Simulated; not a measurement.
**Carrier properties of BAs under load (space group I-4m2)**

Data:

```
AsB
1.0
    0.00000     2.36041     2.39606
    2.36041     0.00000     2.39606
    2.36041     2.36041     0.00000
B As
1 1
Direct
  0.00000   0.00000   0.00000
  0.25000   0.25000   0.25000
```

The numbers are results of PBE with spin-orbit coupling, rigid bands (plane waves, PAW), not measurements. Condition of this run: biaxial stress in (001) of 3.2 GPa (compression positive) (the target of the relaxation). Cell: cell and atoms relaxed with PBEsol, then loaded as said.

The band gap comes out as 0.99 eV. The electron conductivity mass (300 K, dilute) is 0.37 (x), 0.37 (y), 0.23 (z) mₑ and the hole conductivity mass (300 K, dilute) is 0.35 (x), 0.35 (y), 0.30 (z) mₑ. The effective density of states N_c (300 K) comes out as 2.4e19 cm⁻³. The effective density of states N_v (300 K) comes out as 4.9e18 cm⁻³ and the density-of-states mass, electrons comes out as 0.98 mₑ. The density-of-states mass, holes is 0.34 mₑ. The Seebeck coefficient, n-type 1e19 cm⁻³, 300 K comes out as -290 μV/K. The best n-type power factor at 300 K for τ = 10 fs (best axis; densities from 1e16 to 1e21 cm⁻³ tried, whether or not they can be reached) is 16.3 μW/(cm·K²) at 1e20 cm⁻³. The Seebeck coefficient, p-type 1e19 cm⁻³, 300 K is 221 μV/K. The best p-type power factor at 300 K for τ = 10 fs (best axis; densities from 1e16 to 1e21 cm⁻³ tried, whether or not they can be reached) is 8.0 μW/(cm·K²) at 3e20 cm⁻³.

Rigid bands; masses and Seebeck coefficients take one relaxation time τ for all states and one kind of carrier; polarons and phonon drag are left out. Geometry: cell and atoms relaxed with PBEsol.
